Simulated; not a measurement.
## What tensor shear ε_yz = +0.29 % does to ZrSi2

The reference is ZrSi2 (space group Cmcm, No. 63; a = 3.7044 Å, b = 14.7922 Å, c = 3.6789 Å). Axes: x, y, z lie along a, b, c of the conventional cell.

It is then changed as follows: tensor shear ε_yz = +0.29 % (engineering shear γ = 0.0058), atoms relaxed at fixed cell.

Computed with DFT with PBE, PAW potentials and a 420 eV plane-wave cutoff, without spin-orbit coupling. Settings: 13×13×13 k-points, 0.05 eV Fermi–Dirac smearing.

The volume per atom is still 16.80 Å³ and the space group goes from Cmcm (No. 63) to C2/m (No. 12). The energy hardly moves and the pressure (mean of the normal stresses, compression positive) remains 0.0 GPa. The band gap is still zero and the stress (xx, yy, zz, yz, xz, xy; compression positive) amounts to (0.0, 0.0, 0.0, -0.6, 0.0, 0.0) GPa (rough).

Cost of the whole job for the changed cell (relaxation, final SCF and bands): roughly 2.7 core-minutes.

Without a gap, meshes like the base's 13×13×13 leave anisotropic stresses uncertain by several tenths of a GPa, and small strain energies with them. The cells carry an imposed strain or load. Stability against distortions was not tested. The final runs are not spin-polarised.
